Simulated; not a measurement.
The reference is CsPbBr3 in the cubic perovskite structure (space group Pm-3m, No. 221; a = 5.872 Å). Axes: x, y, z lie along the cube axes.

Level of theory: PBEsol (PAW, no spin-orbit coupling).

It is then changed as follows: every lattice vector is stretched by 1.20 %; the atoms relax in the strained cell.

Q: Predict the stress tensor and what it implies for the stiffness.

A: Stress of the strained cell less that of the base (GPa, compression positive):
```
  -0.71    0.00    0.00
   0.00   -0.71    0.00
   0.00    0.00   -0.71
```

Then B = −ΔP/(ΔV/V₀) with ΔV/V₀ = 0.0364 gives secant stiffness values (nonlinear terms included at this strain): B ≈ 19 GPa.

Whether these cells are dynamically stable was not tested. Many cubic perovskites are stable only at high temperature; tilts and polar distortions were not tested. This is not the structure that CsPbBr3 has at room temperature and ambient pressure.
